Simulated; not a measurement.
For Hg (R-3m, No. 166, 1 atoms in the cell), PBE+SOC (PAW) gives:

```
Item                    Value
-------------------  --------
lattice parameter a   4.224 Å
c axis length         5.437 Å
bulk modulus B0      22.4 GPa
```

### Question
What does r²SCAN+SOC (PAW) give for the same quantities?

### Answer

- lattice constant a: 4.128 Å (falls by 2.3 %)
- lattice parameter c: 5.326 Å (drops by 2.0 %)
- bulk modulus: 35.6 GPa (goes up by 59 %)

Changes are worked out from the printed values.

Unless a cell is named, each level is at its own relaxed cell (PBE+SOC 28.00, r²SCAN+SOC 26.19 Å³/atom). Both cells are rhombohedral but nearly simple cubic. Real α-mercury has the same space group but a much larger c/a and a much sharper rhombohedral angle, so these values don't describe its measured structure.

Levels without +SOC leave out spin–orbit coupling, which shifts energies and cells of such heavy elements.

Caveats: the relaxation could not lower the start's symmetry, so the cell can be a saddle point above a distorted one (PBE+SOC, r²SCAN+SOC). The program's density-functional and Hartree–Fock values are scalar-relativistic unless marked +SOC, with PAW data made under PBE.
